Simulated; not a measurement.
MgB4 (Pnma, No. 62) was calculated with PBE0 (PAW).

Numerical settings: plane-wave cutoff 460 eV, 6×4×4 k mesh (along the axes of the cell as run), Fermi–Dirac smearing 0.01 eV, scalar-relativistic PAW data made under PBE.

Cell (measured lattice):

```
MgB4
1.0
    4.42800     0.00000     0.00000
    0.00000     5.46400     0.00000
    0.00000     0.00000     7.47200
Mg B
4 16
Direct
  0.25000   0.55131   0.86362
  0.25000   0.05131   0.63638
  0.75000   0.44869   0.13638
  0.75000   0.94869   0.36362
  0.25000   0.72451   0.15626
  0.25000   0.22451   0.34374
  0.75000   0.27549   0.84374
  0.75000   0.77549   0.65626
  0.25000   0.05801   0.14660
  0.25000   0.55801   0.35340
  0.75000   0.94199   0.85340
  0.75000   0.44199   0.64660
  0.05790   0.63079   0.56543
  0.44210   0.13079   0.93457
  0.55790   0.36921   0.43457
  0.94210   0.86921   0.06543
  0.94210   0.36921   0.43457
  0.55790   0.86921   0.06543
  0.44210   0.63079   0.56543
  0.05790   0.13079   0.93457
```

Question: Estimate the band gap, smallest direct gap on the k points sampled and direct gap at Γ that the calculation returns.

Answer: 
* **band gap**: 1.15 eV (indirect)
* **smallest direct gap on the k points sampled**: 1.70 eV
* **direct gap at Γ**: 1.72 eV

Note: cell and atoms aren't relaxed at this level (largest force component 0.32 eV/Å, pressure -4.3 GPa).

The computed numbers hold no vibrational or temperature effects.
